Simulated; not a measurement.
Structure of amorphous Al28O42C (periodic cell):

```
Al28CO42
1.0
    9.17972     0.00000     0.00000
    0.00000     9.17972     0.00000
    0.00000     0.00000     9.17972
Al O C
28 42 1
Direct
  0.45885   0.84921   0.61980
  0.61676   0.66785   0.33559
  0.57857   0.29473   0.27203
  0.45434   0.03066   0.14362
  0.02683   0.60892   0.66318
  0.88778   0.51916   0.99077
  0.44994   0.26775   0.92004
  0.31581   0.15254   0.46259
  0.74127   0.10549   0.40235
  0.66306   0.02004   0.81689
  0.31886   0.79322   0.35069
  0.16484   0.46270   0.42912
  0.65171   0.59569   0.74981
  0.36981   0.47577   0.63946
  0.63624   0.27724   0.62520
  0.21812   0.21862   0.15511
  0.81726   0.81088   0.55785
  0.06090   0.94422   0.48304
  0.58854   0.52993   0.08462
  0.15028   0.38761   0.87092
  0.72512   0.90555   0.09884
  0.09830   0.88552   0.11785
  0.24756   0.56775   0.13030
  0.95830   0.15303   0.97290
  0.43398   0.77806   0.96366
  0.92361   0.67413   0.22705
  0.00193   0.23857   0.62852
  0.93944   0.36439   0.24763
  0.91723   0.32989   0.05000
  0.20817   0.39011   0.05745
  0.11580   0.29638   0.30614
  0.90142   0.85553   0.14656
  0.56538   0.93319   0.96860
  0.33390   0.37930   0.80646
  0.30631   0.92411   0.73596
  0.12692   0.11683   0.53832
  0.58184   0.48794   0.28293
  0.78244   0.26665   0.30234
  0.99605   0.53090   0.33520
  0.07907   0.08698   0.10936
  0.13544   0.86916   0.32454
  0.01412   0.80031   0.60236
  0.48545   0.72997   0.45945
  0.70294   0.52724   0.92109
  0.55501   0.32817   0.07243
  0.86978   0.97774   0.45351
  0.37707   0.17482   0.27095
  0.34951   0.13448   0.01138
  0.81252   0.20869   0.61250
  0.57090   0.19891   0.46035
  0.28174   0.59096   0.31663
  0.63038   0.72748   0.14533
  0.78980   0.71635   0.38788
  0.56819   0.18726   0.78525
  0.05259   0.22655   0.81826
  0.81447   0.64909   0.67332
  0.03368   0.42039   0.58481
  0.81260   0.03364   0.93680
  0.63717   0.03062   0.22960
  0.22748   0.60089   0.60485
  0.14114   0.90627   0.91161
  0.56863   0.45681   0.64152
  0.36515   0.96086   0.47592
  0.49980   0.71220   0.77104
  0.36128   0.86186   0.16307
  0.41049   0.59572   0.02775
  0.02854   0.53721   0.85056
  0.65492   0.91865   0.64963
  0.31877   0.34388   0.50711
  0.10399   0.68783   0.10414
  0.26809   0.87649   0.86409
```

Methods: PBE, scalar-relativistic without spin-orbit coupling; r2SCAN, scalar-relativistic without spin-orbit coupling; HSE06, scalar-relativistic without spin-orbit coupling. Neutral PBE cell, which sets geometry, pressure and energy: sampling: a 2×2×2 Γ-centred mesh; Fermi-Dirac width 0.02 eV; no spin polarisation. Exact exchange is cut at the faces of this 9 Å cell, which leaves hybrid gaps a finite-size error.

The cell was made by melting and quenching with the CHGNet potential and then relaxed with DFT. O atoms were pushed apart under 1.9 Å during the dynamics, to hinder bonds among them. The hot cell started wider than the set density and was brought back towards it in steps. It is the lowest in DFT energy of 2 quenches. It is a model cell: composition and starting density were chosen by hand, and all elements were melted together. No dispersion term was used. Its density started from a set value of 3.09 and ended at 3.09 g/cm³. The quench (nominally 340 K/ps over its main leg) was far faster than any real one, so the model tends to hold more defects than a real film. A cell of this size samples the disorder only roughly. The volume was held where the preparation left it.

Give the pressure and the spacing of the highest filled and lowest empty levels.


The pressure on a 2×2×2 Γ-centred mesh is 2.04 GPa, the largest force and stress component on that mesh (the relaxation ran on the zone centre alone) comes out as 0.32 eV/Å and 2.4 GPa and the level gap on a 2×2×2 Γ-centred mesh (PBE) comes out as 1.75 eV. The level gap at the zone centre (PBE) is 2.12 eV and the level gap at the zone centre (r2SCAN) is 2.40 eV. The level gap at the zone centre (HSE06) comes out as 3.00 eV and the distance between the nearest levels spread over more than a fifth of the atoms or a third of the atoms of their main element (six at least) (PBE, zone centre) is 4.52 eV.

At PBE and the zone centre, how localised are the states just below and above the Fermi level (participation number: the atoms over which a state spreads)?

The highest filled state is spread over 8.0 atoms' worth, largest on Al6, with weights by element (charge in smoothed Voronoi cells) Al 0.58, O 0.42, C 0.00. The lowest empty state is spread over 57.6 atoms' worth, largest on O68, with weights by element (charge in smoothed Voronoi cells) O 0.57, Al 0.42, C 0.01.

At PBE the levels at the filled edge of the gap are localised (band-tail or defect states), and the nearest spread-out levels lie 4.5 eV apart at the zone centre.

Bonds are counted up to Al-Al 2.66 Å, Al-O 2.26 Å, Al-C 2.17 Å, O-O 1.58 Å, O-C 1.70 Å, C-C 1.78 Å. Two cations that share two anions don't count as bonded, nor two that share one unless they lie closer than Al-Al 2.59 Å, Al-C 2.11 Å, C-C 1.63 Å.

Added carriers, by the program with PBE, scalar-relativistic without spin-orbit coupling on the zone centre alone. Charged cells keep the cell fixed and stand in a uniform background, with no image correction, at a width of 0.01 eV; where the count is odd the moment is locked at 1 μB, unless the neutral cell bore moments. Each starts from the undistorted neutral geometry alone. PBE's self-interaction favours spread-out carriers, so it can miss traps that a hybrid finds.

What happens at PBE when the cell takes an extra electron and the atoms relax?

Relaxation lowers the charged cell by 0.04 eV. The largest moves are O35 0.06 Å, Al8 0.05 Å, O58 0.03 Å, O46 0.03 Å. The level that holds the added charge spreads over 55.4 atoms' worth, most on Al10 (weight 0.04): a carrier spread over the cell. No bond crosses its cut-off with a change of over 0.15 Å (metal-metal contacts aside). Made neutral again at that geometry, the cell lies +0.05 eV from the neutral start.

What happens at PBE when the cell takes a hole and the atoms relax?

Relaxation lowers the charged cell by 1.33 eV. The largest moves are Al26 0.64 Å, Al6 0.43 Å, O41 0.42 Å, O44 0.36 Å. After relaxation the level read as the emptied one spreads over 49.6 atoms' worth, most on Al6 (weight 0.08). That doesn't make the hole a free carrier: the neutral cell's highest filled level is localised around Al6, and the large, local rearrangement there points to a trapped hole. Bonds broken: Al25-O65. Bonds formed: Al6-O70, Al22-O65, Al26-O41. Made neutral again at that geometry, the cell lies +0.44 eV from the neutral start.
